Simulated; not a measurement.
A structure of (CdS)4/(CdSe)4 wurtzite (10-10) superlattice on CdS off equilibrium:

```
CELL_PARAMETERS angstrom
      4.19648     0.00000     0.00000
      0.00000     6.82890     0.00000
      0.00000     0.00000    30.14808
ATOMIC_POSITIONS crystal
  Cd 0.00000 0.00000 0.00000
  S  0.00000 0.37600 0.00000
  Cd 0.50000 0.50000 0.04018
  S  0.50000 0.87600 0.04018
  Cd 0.50000 0.00000 0.12054
  S  0.50000 0.37600 0.12054
  Cd 0.00000 0.50000 0.16072
  S  0.00000 0.87600 0.16072
  Cd 0.00000 0.00000 0.24108
  S  0.00000 0.37600 0.24108
  Cd 0.50000 0.50000 0.28126
  S  0.50000 0.87600 0.28126
  Cd 0.50000 0.00000 0.36162
  S  0.50000 0.37600 0.36162
  Cd 0.00000 0.50000 0.40180
  S  0.00000 0.87600 0.40180
  Cd 0.00000 0.00000 0.48513
  Se 0.00000 0.37600 0.48513
  Cd 0.50000 0.50000 0.52829
  Se 0.50000 0.87600 0.52829
  Cd 0.50000 0.00000 0.61459
  Se 0.50000 0.37600 0.61459
  Cd 0.00000 0.50000 0.65775
  Se 0.00000 0.87600 0.65775
  Cd 0.00000 0.00000 0.74405
  Se 0.00000 0.37600 0.74405
  Cd 0.50000 0.50000 0.78721
  Se 0.50000 0.87600 0.78721
  Cd 0.50000 0.00000 0.87351
  Se 0.50000 0.37600 0.87351
  Cd 0.00000 0.50000 0.91667
  Se 0.00000 0.87600 0.91667
```

Computed with PBE (plane waves to 420 eV, PAW). No spin–orbit coupling. Its k-point mesh 6×4×1, Fermi–Dirac width 0.01 eV.

Question: What forces act on the atoms (eV/Å, in the order given), and what is the pressure?

Answer: 
```csv
atom,Fx,Fy,Fz
Cd1,0.000,0.108,0.192
S2,0.000,0.081,-0.269
Cd3,0.000,-0.045,-0.029
S4,0.000,0.011,-0.025
Cd5,0.000,-0.007,0.011
S6,0.000,0.016,0.011
Cd7,0.000,-0.019,-0.004
S8,0.000,0.016,-0.007
Cd9,0.000,-0.019,0.004
S10,0.000,0.016,0.007
Cd11,0.000,-0.007,-0.011
S12,0.000,0.016,-0.011
Cd13,0.000,-0.045,0.029
S14,0.000,0.011,0.025
Cd15,0.000,0.108,-0.192
S16,0.000,0.081,0.269
Cd17,0.000,-0.421,-0.511
Se18,0.000,0.231,-0.143
Cd19,0.000,-0.283,0.349
Se20,0.000,0.317,0.450
Cd21,0.000,-0.317,-0.338
Se22,0.000,0.308,-0.437
Cd23,0.000,-0.306,0.331
Se24,0.000,0.309,0.434
Cd25,0.000,-0.306,-0.331
Se26,0.000,0.309,-0.434
Cd27,0.000,-0.317,0.338
Se28,0.000,0.308,0.437
Cd29,0.000,-0.283,-0.349
Se30,0.000,0.317,-0.450
Cd31,0.000,-0.421,0.511
Se32,0.000,0.231,0.143
```

Pressure: 1.83 GPa.
